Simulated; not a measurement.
Start from a 28-atom supercell of BN in the h-BN type structure (space group P6_3/mmc, No. 194; a = 2.500 Å, c = 6.412 Å; layered, stacked along the Cartesian z axis) at its relaxed geometry.

Calculations: PBEsol-D3(BJ) (plane waves to 420 eV, PAW, spin-orbit coupling left out).

Base values:

The pressure is 0.0 GPa and the gap of the supercell is 4.07 eV.

Modification: one N atom is replaced by As, atoms relaxed at fixed cell, starting from a slightly rattled geometry.

How does this affect the total moment of the cell?

The total moment of the cell amounts to 0.0 μB.

What does the calculation give for the pressure after the change?

The pressure goes from zero to 9.4 GPa.

How does this affect the gap of the supercell?

The gap of the supercell decreases by 1.13 eV to 2.94 eV.

The cell is small, so the values are those of an ordered compound at a high defect concentration; dilute-limit values will differ. As has as many valence electrons as N, so a closed shell without a moment is expected. The defect cell is spin-polarised and ends with 0.0 μB.

The program is a quantum-chemistry and plane-wave code.
